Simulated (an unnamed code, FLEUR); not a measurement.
An unnamed-code input for a self-consistent single point of HfIr₃ (Pm-3m, 4 atoms in the cell) (DFT, PBEsol, plane waves, PAW files made with PBE):

Unnamed-code input:
```yaml
# HfIr3
crystal:
  lattice:
    - [3.793484, 0.000000, 0.000000]
    - [0.000000, 3.793484, 0.000000]
    - [0.000000, 0.000000, 3.793484]
  atoms:
    - { symbol: Hf, position: [0.000000, 0.000000, 0.000000] }
    - { symbol: Ir, position: [0.000000, 0.500000, 0.500000] }
    - { symbol: Ir, position: [0.500000, 0.000000, 0.500000] }
    - { symbol: Ir, position: [0.500000, 0.500000, 0.000000] }
kpoints:
  mp_grid: { grid: [7, 7, 7] }
hamiltonian:
  xc: pbesol
  pseudopotentials: { paw: { folder: ./paw }, kind: paw }
scf:
  occupations: { method: gaussian, width: 0.2 }
output:
  forces: true
  eigenvalues: true
  stress: true
```

Q: Give the FLEUR input for the same structure, mesh, smearing and functional.

A: This is the input that was run; spellings and numerical settings could be chosen otherwise.

Input of the input generator:

```
HfIr3 crystal
&input film=f /
1.0000000000 0.0000000000 0.0000000000
0.0000000000 1.0000000000 0.0000000000
0.0000000000 0.0000000000 1.0000000000
7.1686458181
1.0 1.0 1.0

4
72 0.0000000000 0.0000000000 0.0000000000
77 0.0000000000 0.5000000000 0.5000000000
77 0.5000000000 0.0000000000 0.5000000000
77 0.5000000000 0.5000000000 0.0000000000

&comp jspins=1 /
&exco xctyp='PBEs' /
&kpt div1=7 div2=7 div3=7 /
&end /
```

```xml
<?xml version="1.0" encoding="UTF-8" standalone="no"?>
<fleurInput fleurInputVersion="0.39">
   <comment>
      HfIr3 crystal                                                                                       
   </comment>
   <calculationSetup>
      <cutoffs Kmax="4.3" Gmax="17.2" GmaxXC="17.2" numbands="0"/>
      <scfLoop itmax="80" minDistance="0.00001" maxIterBroyd="15" imix="Anderson" alpha="0.05" precondParam="0.0" spinf="2.0"/>
      <coreElectrons ctail="T" frcor="F" kcrel="0" coretail_lmax="0"/>
      <xcFunctional name="PBEs" relativisticCorrections="F"/>
      <magnetism jspins="1"/>
      <soc l_soc="F" theta="0.0" phi="0.0" spav="F"/>
      <expertModes spex="0" secvar="F"/>
      <geometryOptimization l_f="T" forcealpha="1.0" forcemix="BFGS" epsdisp="0.00001" epsforce="0.00001"/>
      <ldaU l_linMix="F" mixParam="0.05" spinf="1.0"/>
   </calculationSetup>
   <cell>
      <bzIntegration valenceElectrons="71.0" mode="gauss" fermiSmearingEnergy="0.00734986">
         <kPointListSelection listName="default-1"/>
         <!-- k-points included here -->
         <xi:include xmlns:xi="http://www.w3.org/2001/XInclude" href="kpts.xml"> </xi:include>
      </bzIntegration>
      <!-- symmetry operations included here -->
      <xi:include xmlns:xi="http://www.w3.org/2001/XInclude" href="sym.xml"> </xi:include>
      <bulkLattice scale="1.0">
         <bravaisMatrix>
            <row-1>    7.1686458180999999     0.0000000000000000     0.0000000000000000</row-1>
            <row-2>    0.0000000000000000     7.1686458180999999     0.0000000000000000</row-2>
            <row-3>    0.0000000000000000     0.0000000000000000     7.1686458180999999</row-3>
         </bravaisMatrix>
      </bulkLattice>
   </cell>
   <atomSpecies>
      <species name="Hafnium (Hf)" element="Hf" atomicNumber="72">
         <mtSphere radius="2.36" gridPoints="833" logIncrement="0.016"/>
         <atomicCutoffs lmax="10" lnonsphr="8"/>
         <electronConfig flipSpins="F">
            <coreConfig>(1s1/2) (2s1/2) (2p1/2) (2p3/2) (3s1/2) (3p1/2) (3p3/2) (4s1/2) (3d3/2) (3d5/2) (4p1/2) (4p3/2) (4d3/2) (4d5/2)</coreConfig>
            <valenceConfig>(5s1/2) (5p1/2) (5p3/2) (6s1/2) (4f5/2) (4f7/2) (5d3/2) (5d5/2)</valenceConfig>
            <stateOccupation state="(5d3/2)" spinUp="0.4" spinDown="0.4"/>
            <stateOccupation state="(5d5/2)" spinUp="0.6" spinDown="0.6"/>
         </electronConfig>
         <energyParameters s="6" p="6" d="5" f="5"/>
         <lo type="SCLO" l="0" n="5" eDeriv="0"/>
         <lo type="SCLO" l="1" n="5" eDeriv="0"/>
         <lo type="SCLO" l="3" n="4" eDeriv="0"/>
      </species>
      <species name="Iridium (Ir)" element="Ir" atomicNumber="77">
         <mtSphere radius="2.36" gridPoints="833" logIncrement="0.016"/>
         <atomicCutoffs lmax="10" lnonsphr="8"/>
         <electronConfig flipSpins="F">
            <coreConfig>(1s1/2) (2s1/2) (2p1/2) (2p3/2) (3s1/2) (3p1/2) (3p3/2) (4s1/2) (3d3/2) (3d5/2) (4p1/2) (4p3/2) (5s1/2) (4d3/2) (4d5/2) (4f5/2) (4f7/2)</coreConfig>
            <valenceConfig>(5p1/2) (5p3/2) (6s1/2) (5d3/2) (5d5/2)</valenceConfig>
            <stateOccupation state="(5d3/2)" spinUp="1.4" spinDown="1.4"/>
            <stateOccupation state="(5d5/2)" spinUp="2.1" spinDown="2.1"/>
         </electronConfig>
         <energyParameters s="6" p="6" d="5" f="5"/>
         <lo type="SCLO" l="1" n="5" eDeriv="0"/>
      </species>
   </atomSpecies>
   <atomGroups>
      <atomGroup species="Hafnium (Hf)">
         <relPos label="                   1">.0000000000 .0000000000 .0000000000</relPos>
         <force calculate="T" relaxXYZ="TTT"/>
      </atomGroup>
      <atomGroup species="Iridium (Ir)">
         <relPos label="                   2">.0000000000 1.000/2.000 1.000/2.000</relPos>
         <relPos label="                   3">1.000/2.000 .0000000000 1.000/2.000</relPos>
         <relPos label="                   4">1.000/2.000 1.000/2.000 .0000000000</relPos>
         <force calculate="T" relaxXYZ="TTT"/>
      </atomGroup>
   </atomGroups>
   <output dos="F" band="F" slice="F">
      <checks vchk="F" cdinf="F"/>
      <bandDOS minEnergy="-.5*Htr" maxEnergy="0.5*Htr" sigma="0.015" storeEVData="T"/>
      <vacuumDOS vacdos="F" integ="F" star="F" nstars="0" locx1="0.0" locy1="0.0" locx2="0.0" locy2="0.0" nstm="0" tworkf="0.0"/>
      <unfoldingBand unfoldBand="F" supercellX="1" supercellY="1" supercellZ="1"/>
      <plotting iplot="0" polar="F">
         <plot TwoD="T" vec1="  1.0  0.0  0.0" vec2="  0.0  1.0  0.0" vec3="  0.0  0.0  1.0" zero="  0.0  0.0  0.0" file="plot"/>
      </plotting>
      <chargeDensitySlicing numkpt="0" minEigenval="0.0" maxEigenval="0.0" nnne="0" pallst="F"/>
      <specialOutput eonly="F"/>
      <magneticCircularDichroism mcd="F" energyLo="-10.0" energyUp="0.0"/>
   </output>
  <!-- We include the file relax.xml here to enable relaxations (see documentation) -->
  <xi:include xmlns:xi="http://www.w3.org/2001/XInclude" href="relax.xml"> <xi:fallback/> </xi:include>
</fleurInput>
```

Basis, cutoffs, solver keys and any potentials are the target program's own. This input uses DFT, PBEsol, all-electron FLAPW (FLEUR), scalar-relativistic valence.

The starting cell comes from a database of computed structures (which also holds hypothetical and non-ambient phases and stackings), without a prior relaxation at this level. Its lattice was rescaled by a random factor within 2.5 % of one. For this run, on top of that: lattice scaled by 0.98.
